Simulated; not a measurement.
For Ru₃Si (model structure, started from the D03 type, Fm-3m, No. 225, 4 atoms in the cell), PBEsol (plane waves, PAW) gives:

| Property | Value |
|---|---|
| lattice constant a | 5.954 Å |
| formation enthalpy | 0.038 eV/atom |

Problem. What does PBE-D3(BJ) (PAW) give for the same quantities?

Solution. 
- lattice constant a: 5.963 Å (grows by 0.2 %)
- formation enthalpy: 0.016 eV/atom (shrinks by 0.022 eV/atom)

Changes are worked out from the printed values.

Unless a cell is named, each level is at its own relaxed cell (PBEsol 13.19, PBE-D3(BJ) 13.25 Å³/atom).

The program's density-functional and Hartree–Fock values are scalar-relativistic unless marked +SOC, with PAW data made under PBE.

A model structure was made by putting elements into a prototype or built by hand; it is no filed structure, need not be a known phase, and can be a saddle point held by its symmetry.

The program is a code for electronic structure.
